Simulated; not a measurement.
# Energy of zinc-blende PbTe (model structure) less that of rock-salt PbTe, by level of theory

No measured value is used here.

```csv
level (code),value (meV/atom)
LDA,319
PBE,…
PBEsol,282
r²SCAN,247
```

What belongs in the gaps?


- PBE, value (meV/atom): 189

Density-functional levels without +SOC have no spin–orbit coupling. Each level is taken at its own relaxed cell. The program's density-functional and Hartree–Fock values are scalar-relativistic unless marked +SOC, with PAW data made under PBE.

A model structure was made by putting elements into a prototype or built by hand; it is no filed structure, need not be a known phase, and can be a saddle point held by its symmetry.
